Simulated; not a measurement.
Consider Se (space group P3_121, No. 152; a = 4.535 Å, c = 5.041 Å; made of chains). Axes: x lies along a and z along c of the hexagonal cell.

The values are results of PBE/PAW, no spin-orbit coupling, not measurements.

Before the change:

| Quantity | Result |
|---|---|
| Band gap | 1.04 eV |

Perturbation: tensor shear ε_yz = +1.90 % (engineering shear γ = 0.0380); the atoms relax in the strained cell.

Question: What does the calculation give for the energy relative to the base and band gap after the change?

Answer: The energy rises by 1.5 meV/atom; the band gap falls by 0.105 eV (1.04 eV → 0.94 eV).

Stability against distortions was not tested. No dispersion term is included, though the crystal is made of layers, chains or molecules, so its spacings can come out too wide.
